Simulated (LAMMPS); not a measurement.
An MD run on Al (fcc) with 10 % of Al sites Cu, 2048 atoms, at 300 K and 0 GPa, heated as the crystal.

Method: classical MD, pair style adp, file AlCu.adp, run in LAMMPS.

**Question.** What does the simulation give for the coordination number of Al by Cu, the most common Al-Cu-Al angle, the coordination number of Cu by Al, the coordination number of Cu by Cu?

**Answer.** coordination number of Al by Cu: 1.18 (counted to 3.14 Å); most common Al-Cu-Al angle: in the 3° bin centred on 61.5° (mean of all 98°); coordination number of Cu by Al: 10.7 (counted to 3.14 Å); coordination number of Cu by Cu: 1.21 (counted to 3.46 Å).

Caution: the random arrangement on this lattice is imposed, and need not be a phase that exists in equilibrium.
